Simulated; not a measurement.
A structure of HfO2 (baddeleyite start, 24-atom cell) (held in this type by symmetry, stable or not) off equilibrium:

```yaml
crystal:
  lattice:
    - [4.21801, 0.00000, 5.20295]
    - [-5.09418, 5.15064, 0.00000]
    - [-5.09418, -5.15064, 0.00000]
  atoms:
    - { symbol: Hf, position: [0.71587, 0.93904, 0.48385] }
    - { symbol: Hf, position: [0.71587, 0.43904, 0.98385] }
    - { symbol: Hf, position: [0.28413, 0.56097, 0.01616] }
    - { symbol: Hf, position: [0.28413, 0.06097, 0.51616] }
    - { symbol: Hf, position: [0.78413, 0.01615, 0.06096] }
    - { symbol: Hf, position: [0.78413, 0.51615, 0.56096] }
    - { symbol: Hf, position: [0.21587, 0.48384, 0.43903] }
    - { symbol: Hf, position: [0.21587, 0.98384, 0.93903] }
    - { symbol: O, position: [0.97935, 0.13964, 0.39567] }
    - { symbol: O, position: [0.97935, 0.63964, 0.89567] }
    - { symbol: O, position: [0.02065, 0.36035, 0.10432] }
    - { symbol: O, position: [0.02065, 0.86035, 0.60432] }
    - { symbol: O, position: [0.52065, 0.60432, 0.36035] }
    - { symbol: O, position: [0.52065, 0.10432, 0.86035] }
    - { symbol: O, position: [0.47935, 0.89568, 0.13965] }
    - { symbol: O, position: [0.47935, 0.39568, 0.63965] }
    - { symbol: O, position: [0.34712, 0.80519, 0.47944] }
    - { symbol: O, position: [0.34712, 0.30519, 0.97944] }
    - { symbol: O, position: [0.65288, 0.69481, 0.02056] }
    - { symbol: O, position: [0.65288, 0.19481, 0.52056] }
    - { symbol: O, position: [0.15288, 0.52056, 0.69481] }
    - { symbol: O, position: [0.15288, 0.02056, 0.19481] }
    - { symbol: O, position: [0.84712, 0.97944, 0.80519] }
    - { symbol: O, position: [0.84712, 0.47944, 0.30519] }
```

Method: PBE (plane waves to 420 eV, PAW). Spin–orbit coupling is left out. Its k-point mesh 4×4×4, Fermi–Dirac width 0.01 eV.

Q: What forces act on the atoms (eV/Å, in the order given), and what is the pressure?

A: 
```csv
atom,Fx,Fy,Fz
Hf1,-3.205,-0.313,-1.041
Hf2,-3.205,-0.313,-1.041
Hf3,3.205,0.313,1.041
Hf4,3.205,0.313,1.041
Hf5,3.205,-0.313,1.041
Hf6,3.205,-0.313,1.041
Hf7,-3.205,0.313,-1.041
Hf8,-3.205,0.313,-1.041
O9,-0.015,0.017,0.113
O10,-0.015,0.017,0.113
O11,0.015,-0.017,-0.113
O12,0.015,-0.017,-0.113
O13,0.015,0.017,-0.113
O14,0.015,0.017,-0.113
O15,-0.015,-0.017,0.113
O16,-0.015,-0.017,0.113
O17,0.561,-0.034,0.116
O18,0.561,-0.034,0.116
O19,-0.561,0.034,-0.116
O20,-0.561,0.034,-0.116
O21,-0.561,-0.034,-0.116
O22,-0.561,-0.034,-0.116
O23,0.561,0.034,0.116
O24,0.561,0.034,0.116
```

Pressure: 7.25 GPa.
